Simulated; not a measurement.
Migration barriers of interstitials in oxides: PBE bands (plane waves to 420 eV, PAW, climbing-image NEB) beside the CHGNet universal potential on its own band (it has no charge state). Forward barriers of single hops from the lowest site run, static nuclei, no finite-size correction. The rows are a random draw from the bands that converged and passed our checks of state and shape. Saddle orders were checked for a part of the study's bands only and are not shown. Charge states are imposed. Spin-orbit coupling is left out.

```json
[
 {"Defect": "interstitial Cu in polar orthorhombic HfO2, charge +1", "Route": "Cu moves farthest", "Hop (Å), direction in the unit cell": "3.03 along (-0.31, 0.00, -0.50)", "End over start, densest mesh run (eV)": "0.00", "Cell and PBE mesh": "96 sites, Γ", "CHGNet k-points": "none", "PBE (eV)": "0.92", "CHGNet (eV)": "0.59"},
 {"Defect": "interstitial Ca in corundum, charge +2", "Route": "Ca moves farthest", "Hop (Å), direction in the unit cell": "1.95 along (0.00, 0.00, 0.15)", "End over start, densest mesh run (eV)": "0.00", "Cell and PBE mesh": "120 sites, Γ", "CHGNet k-points": "none", "PBE (eV)": "1.13", "CHGNet (eV)": "0.35"},
 {"Defect": "interstitial Na in alpha cristobalite, charge +1", "Route": "Na moves farthest", "Hop (Å), direction in the unit cell": "3.11 along (-0.05, 0.50, 0.25)", "End over start, densest mesh run (eV)": "0.00", "Cell and PBE mesh": "96 sites, Γ", "CHGNet k-points": "none", "PBE (eV)": "0.42", "CHGNet (eV)": "0.33"},
 {"Defect": "interstitial Y in monoclinic HfO2, charge +3", "Route": "Y moves farthest", "Hop (Å), direction in the unit cell": "3.48 along (0.00, 0.43, -0.50)", "End over start, densest mesh run (eV)": "0.00", "Cell and PBE mesh": "96 sites, Γ", "CHGNet k-points": "none", "PBE (eV)": "4.14", "CHGNet (eV)": "___"},
 {"Defect": "interstitial Li in orthorhombic SrSnO3, charge +1", "Route": "Li moves farthest", "Hop (Å), direction in the unit cell": "1.28 along (0.00, 0.16, 0.00)", "End over start, densest mesh run (eV)": "0.00", "Cell and PBE mesh": "80 sites, one k-point at (0.250, 0.250, 0.250)", "CHGNet k-points": "none", "PBE (eV)": "0.13", "CHGNet (eV)": "0.06"},
 {"Defect": "interstitial Cu in polar orthorhombic HfO2, charge +1", "Route": "Cu moves farthest", "Hop (Å), direction in the unit cell": "3.35 along (0.50, 0.40, 0.00)", "End over start, densest mesh run (eV)": "0.00", "Cell and PBE mesh": "96 sites, Γ", "CHGNet k-points": "none", "PBE (eV)": "1.54", "CHGNet (eV)": "1.09"},
 {"Defect": "interstitial F in monoclinic HfO2, charge -1", "Route": "F moves farthest", "Hop (Å), direction in the unit cell": "1.66 along (0.29, 0.07, 0.17)", "End over start, densest mesh run (eV)": "0.00", "Cell and PBE mesh": "96 sites, Γ", "CHGNet k-points": "none", "PBE (eV)": "0.12", "CHGNet (eV)": "0.05"},
 {"Defect": "interstitial Y in monoclinic HfO2, charge +3", "Route": "Y moves farthest", "Hop (Å), direction in the unit cell": "1.38 along (0.25, -0.07, 0.12)", "End over start, densest mesh run (eV)": "0.00", "Cell and PBE mesh": "96 sites, Γ", "CHGNet k-points": "none", "PBE (eV)": "0.57", "CHGNet (eV)": "___"}
]
```

Problem. Some entries are withheld; supply them.

Solution. 
- interstitial Y in monoclinic HfO2, charge +3, hop of 1.38 Å, CHGNet (eV): 0.37
- interstitial Y in monoclinic HfO2, charge +3, hop of 3.48 Å, CHGNet (eV): 3.07
